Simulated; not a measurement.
KBr with two functionals, 1 layer

The parent structure is KBr in the rock salt structure (space group Fm-3m, No. 225; a = 6.705 Å). Axes: x, y, z lie along the cube axes.

(Cell as relaxed with PBE.)

Levels (PAW): PBE (420 eV, no spin-orbit coupling); r2SCAN (500 eV, no SOC).

Each level relaxes its own structure.

```csv
base,PBE,r2SCAN
volume per atom,37.68 Å³,36.07 Å³
lattice parameter a,6.705 Å,6.608 Å
band gap,4.31 eV,5.07 eV
```

It is then changed as follows: a free-standing slab of 1 layer (2 atoms, 2 a layer) is cut normal to the z axis, with 15 Å of vacuum and the in-plane cell held at bulk; forces were under the threshold from the start, so the atoms kept their bulk positions.

| quantity | PBE | r2SCAN |
|---|---|---|
| band gap | 4.18 eV | … |
| gap character | indirect, M → Γ | … |
| smallest direct gap | 4.25 eV | … |

Task: Given the PBE results, estimate those of r2SCAN.

Result: 
- band gap, r2SCAN: 5.09 eV
- gap character, r2SCAN: indirect, M → Γ
- smallest direct gap, r2SCAN: 5.12 eV

PBE's band gap lies 0.902 eV below r2SCAN's; PBE's smallest direct gap lies 0.864 eV below r2SCAN's; the two agree on the gap character. Neither level is exact; r2SCAN is the comparison here, not a measurement.

No phonon test of stability was made. Labels are those of the standard path for the cell's own space group.
